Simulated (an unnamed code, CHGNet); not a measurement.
Ladder of methods for the cohesive energy of fluorite SrF2

Reference value: 5.34 ± 0.03 eV/atom (worked out here from tabulated enthalpies at 298 K, copied from a table, unchecked, brought to a static lattice with a Debye model, atoms in their spin–orbit ground levels; inputs from the CRC Handbook).

| level (code) | value (eV/atom) | cell (Å³/atom) |
|---|---|---|
| CHGNet 0.3.0 | 5.18 | 16.77 |
| LDA (unnamed code) | … | 15.14 |
| PBE (unnamed code) | … | 16.75 |
| rVV10 (unnamed code) | 5.41 | 16.43 |
| r²SCAN (unnamed code) | 5.42 | 16.18 |
| B3LYP (VWN-RPA form) (unnamed code) | 5.11 | 16.70 |
| Hartree–Fock (unnamed code) | 4.13 | 16.92 |

### Question
Fill in the missing entries.

### Answer

- LDA (unnamed code), value (eV/atom): 5.96
- PBE (unnamed code), value (eV/atom): 5.24

Errors against the reference: CHGNet 0.3.0 -0.16 eV/atom, LDA +0.62 eV/atom, PBE -0.10 eV/atom, rVV10 +0.07 eV/atom, r²SCAN +0.08 eV/atom, B3LYP (VWN-RPA form) -0.23 eV/atom, Hartree–Fock -1.21 eV/atom.

Leaving aside CHGNet 0.3.0 (doubt noted below): Once the reference is moved by up to 0.20 eV/atom (a margin picked here for doubts on the reference and the settings) and values within 0.03 eV/atom count as equal, the nearest can be rVV10 (+0.07 eV/atom), r²SCAN (+0.08 eV/atom), PBE (-0.10 eV/atom) or B3LYP (VWN-RPA form) (-0.23 eV/atom). Farthest off among them: Hartree–Fock (-1.21 eV/atom).

Free atoms are spin-polarised, in the lowest state found; at levels without +SOC their spin–orbit coupling is left out.  CHGNet 0.3.0: free atoms can lie outside what these potentials were trained on. CHGNet 0.3.0: the energies of CHGNet 0.3.0 can hold anion corrections fitted to measured formation enthalpies. Each level is taken at its own relaxed cell. Cutoffs and k meshes differ between the levels. The unnamed code's density-functional and Hartree–Fock values are scalar-relativistic unless marked +SOC, with PAW data made under PBE.

Machine-learned potentials (CHGNet 0.3.0) are trained on DFT data: a solid inside that data is no test of them.

Differences are worked out from the printed values.
